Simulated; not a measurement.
CO on the 1x1 (100) surface of rock-salt TiC (cut with top plane C + Ti), one in a 2x2 cell, energies for each (37.6 Å²). Energies are against CO(g), without zero-point or thermal terms; each row is named by its start. CO stands upright, and the relaxation kept the symmetry of the start, so that CO could not tilt or slide to another site; a weakly binding site need not be a true minimum.

Host crystal: rock-salt TiC, a metal or without a clear band gap (PBE).

The numbers are results of PBE (plane waves to 420 eV, PAW), not measurements.

### Question
Which site binds most strongly?
A. hollow C-C-Ti-Ti
B. top Ti
C. top C

### Answer
C, top C. Adsorption energies: top C -1.36 eV; top Ti -0.59 eV; hollow C-C-Ti-Ti -0.01 eV.
